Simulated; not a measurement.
Base system: HgSe in the zinc blende structure (space group F-43m, No. 216).

```
CELL_PARAMETERS angstrom
      0.00000     3.09174     3.09174
      3.09174     0.00000     3.09174
      3.09174     3.09174     0.00000
ATOMIC_POSITIONS crystal
  Se 0.25000 0.25000 0.25000
  Hg 0.00000 0.00000 0.00000
```

Computed with r2SCAN, spin-orbit coupling left out.

Base values:

- Lattice parameter a: 6.183 Å

It is then changed as follows: full substitution Hg → Zn, then cell and atoms are relaxed.

**Question.** What happens to the electron mass, lattice parameter a and hole mass?

**Answer.** The electron mass is 0.12 mₑ (at Γ); the lattice parameter a drops by 0.518 Å, from 6.183 Å to 5.665 Å; the hole mass (degenerate bands, along [100]) is 0.13, 0.60, 0.60 mₑ (at Γ).

With Hg present, leaving out spin-orbit coupling can change the band edges. The levels and masses belong to the bands next to the band gap. Effective masses come from finite differences of ±0.01 Å⁻¹. Stability against distortions was not tested. The final runs are not spin-polarised.
